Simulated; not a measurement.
```
CELL_PARAMETERS angstrom
     -0.00425     9.06367     9.03637
      9.06628    -0.00706     9.03918
      9.06357     9.06376    -0.00435
ATOMIC_POSITIONS crystal
  Cd 0.99747 0.00532 0.00111
  Zn 0.99380 0.00260 0.33366
  Cd 0.00110 0.99880 0.66422
  Zn 0.99639 0.32984 0.00321
  Cd 0.99947 0.33433 0.33188
  Cd 0.00238 0.33067 0.66846
  Cd 0.99867 0.66432 0.99922
  Cd 0.99732 0.66759 0.33408
  Cd 0.00093 0.66796 0.66626
  Cd 0.32952 0.00375 0.99579
  Cd 0.33477 0.99861 0.33857
  Zn 0.33924 0.00012 0.66058
  Cd 0.33280 0.33808 0.00006
  Zn 0.33913 0.32837 0.33394
  Cd 0.33373 0.32999 0.66808
  Cd 0.33731 0.66250 0.99631
  Cd 0.33288 0.66744 0.33640
  Zn 0.33685 0.67004 0.66311
  Cd 0.66725 0.00093 0.00088
  Zn 0.66409 0.00253 0.33588
  Zn 0.66729 0.99868 0.66141
  Zn 0.66705 0.32949 0.00630
  Cd 0.66960 0.32851 0.33249
  Cd 0.66495 0.33488 0.66761
  Cd 0.66989 0.66337 0.00056
  Zn 0.66386 0.67011 0.33645
  Cd 0.66334 0.66913 0.66451
  Se 0.07337 0.09191 0.09343
  Se 0.07856 0.07963 0.41048
  Se 0.09905 0.07668 0.74483
  Se 0.07804 0.41123 0.07821
  Se 0.09850 0.41126 0.41183
  Se 0.07870 0.41200 0.76494
  Se 0.08356 0.75083 0.08110
  Se 0.07809 0.76437 0.41144
  Se 0.09879 0.74522 0.74471
  Se 0.41436 0.08474 0.08392
  Se 0.42225 0.08744 0.42011
  Se 0.42671 0.07377 0.73956
  Se 0.42684 0.40661 0.09339
  Se 0.41337 0.41237 0.41302
  Se 0.41088 0.43194 0.74532
  Se 0.41649 0.75025 0.08281
  Se 0.42506 0.74260 0.42501
  Se 0.40826 0.75994 0.74016
  Se 0.74082 0.09079 0.09418
  Se 0.75319 0.07065 0.42055
  Se 0.74473 0.07888 0.74447
  Se 0.75805 0.40757 0.07609
  Se 0.74451 0.43127 0.41239
  Se 0.74553 0.41160 0.76569
  Se 0.74427 0.74620 0.09796
  Se 0.74074 0.76088 0.40777
  Se 0.74621 0.76138 0.74558
```

The mixing enthalpy is taken against the end members in the zinc blende type (which need not be the stable form of CdSe), relaxed in the same cell and mesh.

All values below come from PBE (plane waves to 420 eV, PAW). No spin–orbit coupling; PBE gaps are too small against experiment. Its k-point mesh 2×2×2 shifted by 0.5, 0.5, 0.5, Fermi–Dirac width 0.01 eV.

Problem. Give the composition and order of this alloy cell, and its volume, bond lengths, mixing enthalpy and gap.

Solution. A 54-atom cell of (Zn,Cd)Se started in the zinc blende structure, site fractions Zn 0.333, Cd 0.667, short-range order -0.11 among the nearest mixed sites (0 is random, a negative value favours unlike neighbours), space group P1 at the end.
| Quantity | Result |
|---|---|
| volume per atom | 27.53 Å³ |
| Cd–Se bonds (within 1.22 times the sum of covalent radii) | 2.673 Å on average, from 2.645 to 2.701 (72) |
| Se–Zn bonds (within 1.22 times the sum of covalent radii) | 2.507 Å on average, from 2.482 to 2.533 (36) |
| mixing enthalpy per site of the mixed sublattice | 20 meV |
| departure of the mean lattice parameter from Vegard's line | under 0.15 %, inside the noise of the relaxations |
| PBE gap over the mesh and listed points off it | 0.62 eV |
